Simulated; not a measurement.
Consider Sr in the fcc (Cu type) structure (space group Fm-3m, No. 225; a = 6.029 Å). Axes: x, y, z lie along the cube axes.

Method: PBE, no spin-orbit coupling.

Strains are applied to the cell and any free atomic positions relax.

One change was made to it. Results:

The energy rises by 2.7 meV/atom; the pressure (mean of the normal stresses, compression positive) stays 0.0 GPa.

Question: Which change produced these results?
(A) tensor shear ε_xy = +1.43 %
(B) tensor shear ε_xy = +2.00 %
(C) tensor shear ε_xy = +0.86 %
(D) tensor shear ε_xy = +0.29 %

Answer: B, tensor shear ε_xy = +2.00 %. For comparison, the energy relative to the base in the other runs: tensor shear ε_xy = +0.29 % gives +0.1 meV/atom; tensor shear ε_xy = +0.86 % gives +0.5 meV/atom; tensor shear ε_xy = +1.43 % gives +1.4 meV/atom.

Whether these cells are dynamically stable was not tested.
